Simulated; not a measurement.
# Step by step: formation energy of AlC6 (P6/mmm) from the elements

Consider the formation energy of AlC6 (P6/mmm) from the elements. Reaction: Al (fcc) + 6 C (graphite) → AlC6 (P6/mmm). The sign is products less reactants. The value is per atom of the solid.

AlC6 (P6/mmm), 7 atoms in the cell; this is a structure built by hand that this text hasn't matched to a measured one. Conventional cell: a = b = 4.2706 Å, c = 5.8302 Å, α = β = 90.00°, γ = 120.00°.

Method: PAW, neutral cells at 0 K with nuclei at rest, on structures from PBE+D3(BJ). The program runs with its default PAW set. Other levels take these structures, unless marked own geometry. The lattices are those relaxed with PBE+D3(BJ), so at other levels the solids can be strained, which adds to the spread. A dispersion term (D3(BJ), or D4 for r2SCAN) was computed beside these levels and is taken off wherever the name lacks it.

Total energies of the cells in eV, at zero smearing width. They compare only within one column; the weights balance every element.

```json
[
 {"cell": "AlC6 (P6/mmm)", "atoms": "7", "weight": "+1", "PBE": "-2040.79077", "r2SCAN+D4 (own geometry)": "-2048.47059"},
 {"cell": "Al (fcc)", "atoms": "1", "weight": "−1", "PBE": "-537.49609", "r2SCAN+D4 (own geometry)": "-540.53461"},
 {"cell": "C (graphite)", "atoms": "4", "weight": "−3/2", "PBE": "-1003.71719", "r2SCAN+D4 (own geometry)": "-1006.97076"}
]
```

PBE: (-2040.79077) − (-537.49609) − 3/2 × (-1003.71719) = 2.281 eV; dividing by 7 atoms gives 0.33 eV/atom.

r2SCAN+D4 (own geometry): (-2048.47059) − (-540.53461) − 3/2 × (-1006.97076) = 2.520 eV; dividing by 7 atoms gives 0.36 eV/atom.

What follows from the PBE value: A formula unit of AlC6 has 7 atoms, so it forms with 0.3259 × 7 = 2.281 eV, or 220.1 kJ/mol at 96.485 kJ/mol per eV.
